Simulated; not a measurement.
Here is the system:

Host crystal: monoclinic ZrO2, with a band gap (PBE, scalar-relativistic without spin-orbit coupling).

End structure of Ag on the 1x1 (100) surface of monoclinic ZrO2 (cut with top plane 2 O), one in a 1x1 cell, started at the site 'over Zr at depth 1.1 Å':

```xyz
25
Lattice="5.2418 0.0000 0.0000 0.0000 5.3788 0.0000 0.0000 0.0000 29.0000" Properties=species:S:1:pos:R:3 pbc="T T T"
O      1.0287     4.6930     9.7952
O      1.5922     2.0036     9.7952
Zr     0.3851     0.8845    10.8571
Zr     2.2357     3.5739    10.8571
O      3.8845     4.8514    11.6201
O      3.9781     2.1620    11.6201
O      1.2717     2.3532    12.3069
O      1.3492     5.0426    12.3069
Zr     2.9062     0.9371    13.0821
Zr     4.9565     3.6265    13.0821
O      3.4997     2.6974    14.1411
O      4.3629     5.3869    14.1411
O      0.8815     3.6228    14.8522
O      1.7492     0.9335    14.8573
Zr     0.2710     0.0056    15.9138
Zr     2.3417     2.6912    15.9191
O      3.9038     3.9864    16.7321
O      3.9767     1.2902    16.7416
O      1.2784     1.4445    17.3590
O      1.3296     4.1491    17.3529
Zr     2.9478     0.0206    18.1204
Zr     4.8737     2.7238    18.2362
O      3.6760     1.5237    19.2859
O      3.9812     4.1978    19.2991
Ag     1.9663    -2.5367    20.2328
```

Slab: 25 atoms, 9.4 Å thick at the start under the adsorbate (thin: gaps and levels are the slab's own); k 4x4x1, smearing 0.01 eV, dipole-corrected; 12 atoms held, the rest relaxed; no symmetry held; spin-polarised, ending with about 1.0 μB a cell; orders that need a larger cell were not tried, no spin-orbit, no U, no dispersion correction. At the end its nearest neighbours are two O at 2.36 and 2.60 Å; the nearest Zr is at 3.07 Å. In PBE it is, or lies within 0.03 eV of, the lowest of the starts that converged.

A negative adsorption energy means that the adsorbate is more stable on the surface than in its reference.

Give the change of the step from the bottom to the top vacuum level, against the clean slab at the level the program with PBE.

-0.65 eV

Estimate the highest filled level below the top vacuum level that PBE returns for this input.

4.40 eV

Estimate the gap of the slab on its k-mesh that PBE returns for this input.

0.15 eV

What is the computed adsorption energy against an atom of fcc Ag (PBE)?

1.80 eV
